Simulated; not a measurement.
**Effect of biaxial strain −0.30 %, plane normal [110], relaxed out of plane on hypothetical fluorite HfGe2**

Consider HfGe2 in the fluorite structure (space group Fm-3m, No. 225; a = 6.3571 Å; a hypothetical phase, not in the database extracts checked; relaxed with 0.1 eV smearing). Axes: x, y, z lie along the cube axes.

It is then changed as follows: compressive biaxial strain of 0.30 % in the plane normal to [110], as in epitaxy on a mismatched substrate; the out-of-plane cell vector and the atoms relax.

Computed with DFT with PBEsol, PAW potentials and a 420 eV plane-wave cutoff, no spin-orbit coupling, earlier PAW set. Settings: 16×16×16 k-points, 0.1 eV Fermi–Dirac smearing.

The volume per atom grows by 0.23 Å³, from 21.41 Å³ to 21.64 Å³ and the shortest interatomic distance goes up by 0.0126 bohr, from 5.202 bohr to 5.214 bohr. The energy drops by 0.5 meV/atom and the pressure (mean of the normal stresses, compression positive) goes from zero to -1.0 GPa. The band gap is still zero and the out-of-plane strain comes out as +1.70 %. The mean in-plane stress (compression positive) is -1.4 GPa.

Whether these cells are dynamically stable was not tested. All final runs are without spin polarisation. Under biaxial strain −0.30 %, plane normal [110], relaxed out of plane the cell ends below the base's energy or with stress of the wrong sign: the atoms slid into a distortion or the cell is elastically unstable, so the base is not a stable minimum at this level.
